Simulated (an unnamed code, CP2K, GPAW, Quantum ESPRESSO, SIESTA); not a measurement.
# One structure in several programs: HgTe (Cmcm, 4 atoms in the cell)

Self-consistent single point.

```xyz
4
Lattice="3.0554 -3.5397 0.0000 3.0554 3.5397 0.0000 0.0000 0.0000 5.9199" Properties=species:S:1:pos:R:3 pbc="T T T"
Hg     3.0554     1.1111     4.4399
Hg     3.0554    -1.1111     1.4800
Te     3.0554    -2.0163     4.4399
Te     3.0554     2.0163     1.4800
```

Shared settings, as the unnamed code writes them: kpoints.mp_grid.grid = 5 5 4; scf.occupations.method = fermi_dirac; scf.occupations.width = 0.1 eV. Potentials and cutoffs stand in the table.

```csv
code,model,pressure (GPa),largest force (eV/Å),cutoff
CP2K,"LDA (Pade form), GPW, DZVP-MOLOPT-SR-GTH basis, GTH-PADE potentials (GTH_POTENTIALS)",-5.93,0.350,grid 500 Ry
SIESTA,"LDA PW92, numerical atomic orbitals DZP, PseudoDojo LDA standard norm-conserving potentials (rewritten from UPF to PSML)",-7.98,0.373,grid 300 Ry
Quantum ESPRESSO,"LDA (PZ), GBRV 1.5 ultrasoft (LDA) pseudopotentials",-6.48,0.371,40 Ry
GPAW,"LDA (Perdew-Wang 92), GPAW PAW datasets LDA (gpaw-data 1.0.1)",-6.59,0.394,550 eV
unnamed code,"LDA (PW92), PAW files made with PBE",-6.58,0.387,420 eV
```

Size of the force on each atom (eV/Å): Sizes of forces hide their directions.

```
code                Hg1    Hg2    Te3    Te4
----------------  -----  -----  -----  -----
CP2K              0.053  0.053  0.350  0.350
SIESTA            0.103  0.103  0.373  0.373
Quantum ESPRESSO  0.042  0.042  0.371  0.371
GPAW              0.056  0.056  0.394  0.394
unnamed           0.049  0.049  0.387  0.387
```

No clean gap comes from CP2K, SIESTA, Quantum ESPRESSO, GPAW and the unnamed code: levels at the Fermi energy touch, overlap or are partly filled at this smearing.

On the unnamed code's run: spin-orbit coupling is off.

The spread over the programs that give each value: pressure within 2.05 GPa; largest force within 0.044 eV/Å.

CP2K and SIESTA use small atom-centred bases, whose incompleteness enters pressures, forces and empty levels differently from a plane-wave cutoff. The unnamed code's pressure is given at a fixed set of plane waves, as the other plane-wave codes print theirs; with its correction for the finite basis it is -6.54 GPa. The same LDA comes in different parametrisations, which differ slightly. In the pressure, SIESTA (by 1.40) lies more than 1 GPa from the median of the plane-wave programs.

The starting cell comes from a database of computed structures (which also holds hypothetical and non-ambient phases and stackings), without a prior relaxation at this level. Its lattice was rescaled by a random factor within 2.5 % of one.

Left out of this page: Elk (not drawn, or without a comparable value); FLEUR (with a known weakness of the program).

Keys are those of the unnamed code.
